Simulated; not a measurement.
Start from Ni$_{3}$Si in the Cu3Au type structure (space group Pm-3m, No. 221; not spin-polarised; relaxed with 0.1 eV smearing).

```
CELL_PARAMETERS angstrom
      3.46161     0.00000     0.00000
      0.00000     3.46161     0.00000
      0.00000     0.00000     3.46161
ATOMIC_POSITIONS crystal
  Si 0.00000 0.00000 0.00000
  Ni 0.00000 0.50000 0.50000
  Ni 0.50000 0.00000 0.50000
  Ni 0.50000 0.50000 0.00000
```

Cartesian axes are those of the cell as printed.

Level of theory: PBEsol, no spin-orbit coupling.

Before the change:

```
Quantity   Result
--------  -------
Pressure  0.0 GPa
```

It is then changed as follows: compressive biaxial strain of 4.96 % in the plane normal to [001], as in epitaxy on a mismatched substrate; the out-of-plane cell vector and the atoms relax.

Problem. Predict the new energy relative to the base, pressure and out-of-plane strain.

Solution. The energy increases by 71 meV/atom; the pressure (mean of the normal stresses, compression positive) goes from zero to 16.2 GPa; the out-of-plane strain amounts to +4.80 %.

No phonon test of stability was made. Seeded moments were not kept for the base. All final runs are without spin polarisation.
